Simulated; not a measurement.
The reference is Ta in the bcc (W type) structure (space group Im-3m, No. 229; a = 3.321 Å; relaxed with 0.1 eV smearing). Axes: x, y, z lie along the cube axes.

(Cell as relaxed with PBE.)

Levels (PAW, earlier PAW set): PBE (420 eV, no spin-orbit coupling); PBEsol (420 eV, without spin-orbit coupling).

Each level relaxes its own structure.

```
base                      PBE    PBEsol
-------------------  --------  --------
volume per atom      18.31 Å³  17.68 Å³
lattice parameter a  332.1 pm  328.2 pm
band gap                 zero      zero
```

One thing is altered: the cell is compressed by 1.28 % along z with no lateral relaxation, atoms relaxed at fixed cell.

```csv
quantity,PBE,PBEsol
"pressure (mean of the normal stresses, compression positive)",2.6 GPa,2.7 GPa
shortest interatomic distance,286.4 pm,283.0 pm
```

PBE's pressure lies 0.17 GPa below PBEsol's; PBE's shortest interatomic distance lies 3.30 pm above PBEsol's (1.2 %). Neither level is exact; PBEsol is the comparison here, not a measurement.

The cells carry an imposed strain or load. Whether these cells are dynamically stable was not tested. The final runs are not spin-polarised.
